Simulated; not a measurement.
A 64-atom cell of Co on the Cd site in zinc-blende CdTe, charge 0, off equilibrium (a step of a relaxation). Calculation: PBE, PAW (plane waves to 420 eV). 2×2×2 shifted k-points, spin-polarised from a moment of 3 μB. The relaxation began from host sites, with small random moves. Other starts of this defect can end lower.

```
64
Lattice="13.240 0.000 0.000 0.000 0.000 -13.240 0.000 13.240 0.000" Properties=species:S:1:pos:R:3 pbc="T T T"
Co     0.026     0.014    -0.004
Cd    -0.001     3.303    -3.302
Cd     3.295     3.296     0.001
Cd     3.298     0.000    -3.302
Te     1.651     4.964    -1.652
Te     1.660     1.660    -4.970
Te     4.967     1.657    -1.656
Te     4.963     4.965    -4.964
Cd    -0.001     6.625     0.002
Cd     0.012     9.951    -3.290
Cd     3.303     9.944    -0.006
Cd     3.308     6.619    -3.307
Te     1.569    11.687    -1.555
Te     1.657     8.282    -4.962
Te     4.965     8.280    -1.659
Te     4.961    11.587    -4.964
Cd     0.004     0.000    -6.618
Cd     0.011     3.287    -9.947
Cd     3.308     3.314    -6.625
Cd     3.307    -0.006    -9.940
Te     1.650     4.964    -8.283
Te     1.567     1.555   -11.678
Te     4.964     1.657    -8.282
Te     4.961     4.963   -11.591
Cd    -0.002     6.625    -6.620
Cd    -0.017     9.946    -9.948
Cd     3.311     9.932    -6.627
Cd     3.308     6.621    -9.932
Te     1.651    11.583    -8.282
Te     1.654     8.284   -11.586
Te     4.965     8.274    -8.278
Te     4.971    11.583   -11.586
Cd     6.623     0.003    -0.002
Cd     6.617     3.306    -3.311
Cd     9.946     3.295    -0.012
Cd     9.943     0.004    -3.301
Te     8.279     4.963    -1.658
Te     8.275     1.654    -4.967
Te    11.681     1.571    -1.573
Te    11.588     4.963    -4.968
Cd     6.622     6.622    -0.004
Cd     6.625     9.935    -3.312
Cd     9.942     9.944     0.003
Cd     9.934     6.618    -3.313
Te     8.276    11.588    -1.659
Te     8.277     8.277    -4.965
Te    11.587     8.280    -1.655
Te    11.587    11.584    -4.965
Cd     6.615     0.002    -6.622
Cd     6.623     3.316    -9.935
Cd     9.931     3.308    -6.623
Cd     9.943    -0.002    -9.939
Te     8.275     4.967    -8.273
Te     8.280     1.660   -11.586
Te    11.588     1.653    -8.277
Te    11.591     4.955   -11.589
Cd     6.617     6.623    -6.615
Cd     6.619     9.933    -9.932
Cd     9.930     9.933    -6.624
Cd     9.930     6.616    -9.936
Te     8.272    11.590    -8.275
Te     8.277     8.274   -11.589
Te    11.584     8.275    -8.282
Te    11.669    11.677   -11.674
```

### Question
Which atoms (counted from 1) feel the largest forces, and how much energy is released by the end of this relaxation?

### Answer

| atom | Fx | Fy | Fz | size (eV/Å) |
|---|---|---|---|---|
| Te64 | 0.20 | 0.21 | -0.21 | 0.36 |
| Te39 | 0.18 | -0.20 | 0.18 | 0.32 |
| Te13 | -0.15 | 0.14 | 0.13 | 0.24 |
| Te22 | -0.12 | -0.14 | -0.14 | 0.23 |
| Co1 | -0.12 | -0.04 | 0.02 | 0.13 |
Relaxation lowers the energy by 0.090 eV.
